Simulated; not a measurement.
# Short convergence ladders for a (110) slab of LiAg (cut from a parent of space group no. 221; 10 atoms in the cell)

```yaml
crystal:
  lattice:
    - [3.10713, 0.00000, 0.00000]
    - [0.00000, 4.39414, 0.00000]
    - [0.00000, 0.00000, 22.78831]
  atoms:
    - { symbol: Li, position: [0.50000, 0.50000, 0.30717] }
    - { symbol: Ag, position: [0.00000, 0.00000, 0.30717] }
    - { symbol: Li, position: [0.50000, 0.00000, 0.40358] }
    - { symbol: Ag, position: [0.00000, 0.50000, 0.40358] }
    - { symbol: Li, position: [0.50000, 0.50000, 0.50000] }
    - { symbol: Ag, position: [0.00000, 0.00000, 0.50000] }
    - { symbol: Li, position: [0.50000, 0.00000, 0.59641] }
    - { symbol: Ag, position: [0.00000, 0.50000, 0.59641] }
    - { symbol: Li, position: [0.50000, 0.50000, 0.69283] }
    - { symbol: Ag, position: [0.00000, 0.00000, 0.69283] }
```

Base method: LDA (PW92), default PAW files made with PBE (plane waves).

Base settings: basis.ecutwfc = 420 eV; kpoints.mp_grid.grid = 8 6 1; hamiltonian.xc = lda; hamiltonian.pseudopotentials = {kind: paw} (the program's default PAW files); scf.occupations.method = fermi_dirac; scf.occupations.width = 0.1 eV.

The count of work is k-points × plane waves × bands × iterations; it is no time. Core times come from one kind of shared machine, to one figure; runs under 30 s give none.

**The vacuum**

The mesh stays at the base's, so the ladder's end is converged at best in this setting alone.

Only quantities that move along the ladder and can be compared are tabulated.

```tsv
vacuum between outermost atoms (Å)	free energy less the last step's (meV/atom)	largest difference of a force vector from the last step's (eV/Å)	count of work / last
3.0	-91.87	0.794	0.34
4.0	-29.20	0.307	0.33
5.0	-7.32	0.074	0.40
6.0	-1.98	0.017	0.38
7.0	-0.64	0.006	0.41
8.0	-0.24	0.002	0.43
10.0	-0.04	0.000	0.49
12.0	-0.01	0.000	0.54
14.0	0.00	0.000	0.59
17.0	0.00	0.000	0.67
20.0	0.00	0.000	0.74
25.0	0.00	0.000	0.87
30.0	0.00	0.000	1.0
```

Smallest vacuum between outermost atoms (Å) that holds the free energy within 1 meV/atom of the last step, with all finer ones: 7.0, at 0.41 of the last step's count of work; the step before is off by 2.0 meV/atom.

Smallest vacuum between outermost atoms (Å) that holds the forces within 0.005 eV/Å of the last step, with all finer ones: 8.0, at 0.43 of the last step's count of work; the step before is off by 0.006 eV/Å.

**The plane-wave cutoff**

The mesh stays at the base's, so the ladder's end is converged at best in this setting alone.

Only quantities that move along the ladder and can be compared are tabulated.

| basis.ecutwfc | free energy less the last step's (meV/atom) | largest difference of a force vector from the last step's (eV/Å) | count of work / last |
|---|---|---|---|
| 210 eV | 3613.33 | 0.377 | 0.14 |
| 250 eV | 706.60 | 0.012 | 0.18 |
| 295 eV | 85.60 | 0.011 | 0.21 |
| 355 eV | 2.34 | 0.001 | 0.28 |
| 420 eV | 0.70 | 0.000 | 0.35 |
| 505 eV | 0.34 | 0.000 | 0.46 |
| 630 eV | 0.13 | 0.000 | 0.64 |
| 840 eV | 0.00 | 0.000 | 1.0 |

Coarsest basis.ecutwfc that holds the free energy within 2 meV/atom of the last step, with all finer ones: 420 eV, at 0.35 of the last step's count of work; the step before is off by 2.3 meV/atom.

Coarsest basis.ecutwfc that holds the forces within 0.005 eV/Å of the last step, with all finer ones: 355 eV, at 0.28 of the last step's count of work; the step before is off by 0.011 eV/Å.

**The depth of the relaxed slab**

On a (110) slab of LiAg (cut from a parent of space group no. 221; 2 atoms in the cell), and deeper slabs.

In this ladder: relax = atoms; relax.f_tol = 0.02 eV/Å.

Surface energy = (E_slab − N e_bulk)/2A, with e_bulk from the bulk crystal on its finest mesh (286 k-points); errors per atom of slab and bulk, whose meshes differ, grow with N.

The mesh stays at the base's, so the ladder's end is converged at best in this setting alone.

Only quantities that move along the ladder and can be compared are tabulated.

```csv
atoms,surface energy (J/m²),relaxation steps,core time / last (rough)
2,0.908,1,–
4,0.819,6,0.4
6,0.853,4,0.4
8,0.810,5,1
```

Smallest size that holds the surface energy within 0.05 J/m²: not settled: the last two steps still differ by 0.043 J/m², over half the tolerance, so the ladder does not show it.

On the base run: the starting cell comes from a database of computed structures (which also holds hypothetical and non-ambient phases and stackings), without a prior relaxation at this level. The slab is cut from that crystal, and its faces are unrelaxed. Its lattice was rescaled by up to half a per cent.

Keys are those of the program.
